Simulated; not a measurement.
**A computed series for PbF2: response to strain**

Take PbF₂ in the fluorite structure (space group Fm-3m, No. 225) as the base.

```xyz
3
Lattice="0.0000 3.0004 3.0004 3.0004 0.0000 3.0004 3.0004 3.0004 0.0000" Properties=species:S:1:pos:R:3 pbc="T T T"
Pb     0.0000     0.0000     0.0000
F      1.5002     1.5002     1.5002
F      4.5006     4.5006     4.5006
```

Cartesian axes are those of the cell as printed.

Strains are applied to the cell and any free atomic positions relax.

Method: Kohn–Sham DFT with the PBE functional, run with PAW and 420 eV plane waves, without spin-orbit coupling.

```tsv
case	volume per atom	electron mass
base	18.01 Å³	2.5 mₑ along k, 0.51 mₑ across (at X)
tensor shear ε_xy = +0.29 %	18.01 Å³	2.5 mₑ along k, 0.50 mₑ across (at X)
tensor shear ε_xy = +0.57 %	18.01 Å³	2.5 mₑ along k, 0.51 mₑ across (at X)
tensor shear ε_xy = +1.71 %	18.00 Å³	2.4 mₑ along k, 0.51 mₑ across (at X)
tensor shear ε_xy = +1.14 %	18.00 Å³	2.4 mₑ along k, 0.51 mₑ across (at X)
tensor shear ε_xy = +1.43 %	18.00 Å³	2.4 mₑ along k, 0.51 mₑ across (at X)
```

With Pb present, leaving out spin-orbit coupling can change the band edges. The levels and masses belong to the bands next to the band gap. Effective masses come from finite differences of ±0.01 Å⁻¹. Along k means along the line from Γ to the band edge. Whether these cells are dynamically stable was not tested.
